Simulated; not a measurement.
Consider the following.

```
KBr
1.0
    4.69407     0.00000     0.00000
    0.00000     4.69407     0.00000
    2.34703    -2.34703     3.36414
K Br
1 1
Direct
  0.00000   0.00000   0.00000
  0.50000   0.50000   0.00000
```

No spin polarisation.

Level of theory: PBE (plane waves to 420 eV, PAW, spin-orbit coupling left out). Settings: 9×9×9 k-points, 0.05 eV Fermi–Dirac smearing.

Task: Predict the band gap and electron mass.

Result: 
- Band gap = 4.35 eV
- Electron mass = 0.38 mₑ (at Γ)

The cells carry an imposed strain or load. Masses are band curvatures over ±0.01 Å⁻¹ around the edge. No phonon test of stability was made. The cell was made from KBr in the rock salt structure (space group Fm-3m, No. 225) by this change: biaxial strain −1.00 %, plane normal [001], relaxed out of plane.

The program is a quantum-chemistry and plane-wave code.
